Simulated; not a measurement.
Here is the system:

End structure of the (111) surface of fluorite in its 1x1 cell (cut with top plane Ca, bottom plane Ca), relaxed from an ideal cut (the real face may reconstruct), outermost plane spacing 0.80 Å in the ideal cut (one of several cuts of this face), with 1 Ca a cell over the bulk's ratio:

```yaml
crystal:
  lattice:
    - [3.89616, 0.00000, 0.00000]
    - [-1.94808, 3.37417, 0.00000]
    - [0.00000, 0.00000, 29.00000]
  atoms:
    - { symbol: Ca, position: [0.33333, 0.66667, 0.28008] }
    - { symbol: F, position: [0.66667, 0.33333, 0.30747] }
    - { symbol: F, position: [0.33333, 0.66667, 0.36221] }
    - { symbol: Ca, position: [0.66667, 0.33333, 0.39022] }
    - { symbol: F, position: [0.00000, 0.00000, 0.41771] }
    - { symbol: F, position: [0.66667, 0.33333, 0.47254] }
    - { symbol: Ca, position: [0.00000, 0.00000, 0.50000] }
    - { symbol: F, position: [0.33333, 0.66667, 0.52746] }
    - { symbol: F, position: [0.00000, 0.00000, 0.58229] }
    - { symbol: Ca, position: [0.33333, 0.66667, 0.60978] }
    - { symbol: F, position: [0.66667, 0.33333, 0.63779] }
    - { symbol: F, position: [0.33333, 0.66667, 0.69253] }
    - { symbol: Ca, position: [0.66667, 0.33333, 0.71992] }
```

Model: 13-atom slab, Ca5F8, 12.7 Å thick at the start, 8x8x1 mesh, Fermi-Dirac 0.025 eV, dipole correction, all atoms relaxed; symmetry of the start imposed; no spin (no spin-polarised run to compare, though such a face may carry moments), no spin-orbit, no U. The slab shows no gap on its mesh.

Question: What work function of the top face does PBE give?

Answer: 3.67 eV

Question: Predict the ionisation potential (bulk valence edge below the top vacuum level) from PBE.

Answer: 10.08 eV
